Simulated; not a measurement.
**Si (diamond structure), cut as [110] fin, 1.50 nm by 8.51 nm, 4 periods a cell, H-ended**

Cell contents Si1080H224 (1304 atoms). Periodic boundary conditions, with empty space along the open directions.

Calculation: PBE, support functions at accuracy medium on the grid of 420 eV (PAW).

Basis: localised support functions (accuracy medium) on a full density matrix. k-points: zone centre alone; occupations: fixed; spin polarisation not allowed. Spin-orbit coupling is left out.

 The period along the axis is held at the bulk value.

```
Quantity                                                                                                          Result
-----------------------------------------------------------------------------------  -----------------------------------
electronic character                                                                                        not metallic
gap at the zone centre of the supercell (an upper bound where the edges lie off it)                              0.97 eV
depth of the highest filled level under the vacuum level                                                         4.90 eV
depth of the lowest empty level under the vacuum level                                                           3.93 eV
weight of the highest filled level on the ending and the atoms that carry it                                        0.11
weight of the lowest empty level on the ending and the atoms that carry it                                          0.09
change of bonding against the cut                                                                                   none
number of neighbours within 2.833 Å (ending not counted)                                3 for 224 atoms, 4 for 856 atoms
mean Si-Si distance (least to greatest)                                                         2.369 Å (2.344 to 2.413)
cost of relaxation and final run                                                     about 7 core-hours (a rough figure)
```
